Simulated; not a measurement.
**What pressure 4.5 GPa does to GaAs**

Base system: GaAs in the zinc blende structure (space group F-43m, No. 216; a = 5.746 Å).

Modification: cell and atoms relaxed at a pressure of 4.5 GPa.

Method: PBE, no SOC. Γ-centred 10×10×10 mesh, Fermi–Dirac width 0.05 eV.

```tsv
quantity	base	changed	shift
volume per atom	23.71 Å³	22.24 Å³	-1.47 Å³
lattice parameter a	5.746 Å	5.624 Å	-0.1211 Å
shortest interatomic distance	2.488 Å	2.435 Å	-0.0524 Å
enthalpy H = E + PV relative to the base's energy	–	+0.64 eV/atom	–
band gap	0.16 eV	0.63 eV	+0.47 eV
gap character	direct at Γ	direct at Γ	–
mean gap deformation potential ΔEg/Δln V	–	-7.4 eV	–
width of the top valence band	3.12 eV	3.41 eV	+0.29 eV
electron mass	–	0.037 mₑ (at Γ)	–
hole mass (degenerate bands, along [100])	–	0.036, 0.34, 0.34 mₑ (at Γ)	–
valley order (the lowest conduction-band minima on the path, energy above the VBM, named in the base's zone)	Γ 0.16 eV; L along ⟨111⟩ 0.87 eV; a point along ⟨100⟩, about 0.9 Å⁻¹ from Γ 1.49 eV	Γ 0.63 eV; L along ⟨111⟩ 1.05 eV; a point along ⟨100⟩, about 0.9 Å⁻¹ from Γ 1.40 eV	–
```

Load acts through the strain it causes; cell and atoms are relaxed under it. Masses are band curvatures over ±0.01 Å⁻¹ around the edge. Stability against distortions was not tested. Tetrahedral semiconductors of this kind turn to denser phases under enough pressure; those were not computed, but real GaAs does so only well above 4.5 GPa. PBE makes the gap of GaAs far too small and places the Γ valley too low against those along ⟨100⟩, and the small gap makes the electron and the lightest hole mass at Γ too light; the heavy holes hardly depend on it. Real GaAs turns from a direct to an indirect gap at about this pressure, which PBE misses here.
